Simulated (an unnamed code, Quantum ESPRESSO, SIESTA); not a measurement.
**Code comparison for BaN2 (C2/c, 6 atoms in the cell)**

Self-consistent single point, in a non-magnetic state.

```xyz
6
Lattice="3.5867 -2.2265 0.0000 3.5867 2.2265 0.0000 -1.9063 0.0000 7.0603" Properties=species:S:1:pos:R:3 pbc="T T T"
Ba     2.1569     1.3178     5.2952
Ba     3.1101    -1.3178     1.7651
N      1.0909    -0.6544     3.8493
N      4.1761     0.6544     3.2110
N      3.2229    -0.6544     6.7411
N      2.0441     0.6544     0.3191
```

Shared settings, as the unnamed code writes them: kpoints.mp_grid.grid = 6 6 3; magnetization.spin_orbit = true; scf.occupations.method = fermi_dirac; scf.occupations.width = 0.1 eV. Potentials and cutoffs stand in the table.

```json
[
 {"code": "SIESTA", "model": "GGA PBEsol with spin-orbit coupling, numerical atomic orbitals DZP, PseudoDojo PBEsol fully relativistic norm-conserving potentials (rewritten from UPF to PSML)", "pressure (GPa)": "–", "largest force (eV/Å)": "4.406", "cutoff": "grid 300 Ry"},
 {"code": "unnamed code", "model": "PBEsol with spin-orbit coupling, PAW files made with PBE", "pressure (GPa)": "-3.65", "largest force (eV/Å)": "0.212", "cutoff": "default"},
 {"code": "Quantum ESPRESSO", "model": "PBEsol, spin-orbit coupling, PseudoDojo fully relativistic norm-conserving (PBESOL) pseudopotentials", "pressure (GPa)": "-3.03", "largest force (eV/Å)": "0.221", "cutoff": "85 Ry"}
]
```

Size of the force on each atom (eV/Å): Sizes of forces hide their directions: on the N atoms, the unnamed code's forces shorten the N–N bond, while those of Quantum ESPRESSO and SIESTA lengthen it. On the Ba atoms, SIESTA's forces point opposite to those of the other two.

| code | Ba1 | Ba2 | N3 | N4 | N5 | N6 |
|---|---|---|---|---|---|---|
| SIESTA | 0.304 | 0.304 | 4.406 | 4.406 | 4.406 | 4.406 |
| unnamed code | 0.212 | 0.212 | 0.139 | 0.139 | 0.139 | 0.139 |
| Quantum ESPRESSO | 0.221 | 0.221 | 0.217 | 0.217 | 0.217 | 0.217 |

A dash marks a value that a program does not give, or that is left out as unsure.

No clean gap comes from SIESTA, the unnamed code and Quantum ESPRESSO: levels at the Fermi energy touch, overlap or are partly filled at this smearing.

The spread over the programs that give each value: pressure within 0.62 GPa; largest force within 4.194 eV/Å. Nearly all of the spread in force comes from SIESTA, whose forces on N at this DZP basis and grid are far above those of the two plane-wave codes, and shouldn't be taken as the crystal's real forces.

SIESTA uses small atom-centred bases, whose incompleteness enters pressures, forces and empty levels differently from a plane-wave cutoff. The unnamed code's pressure is given at a fixed set of plane waves, as the other plane-wave codes print theirs; with its correction for the finite basis it is -3.43 GPa (the shift of 0.21 GPa shows how far the cutoff is from converged).

The starting cell comes from a database of computed structures (which also holds hypothetical and non-ambient phases and stackings), without a prior relaxation at this level.

Keys are those of the unnamed code.
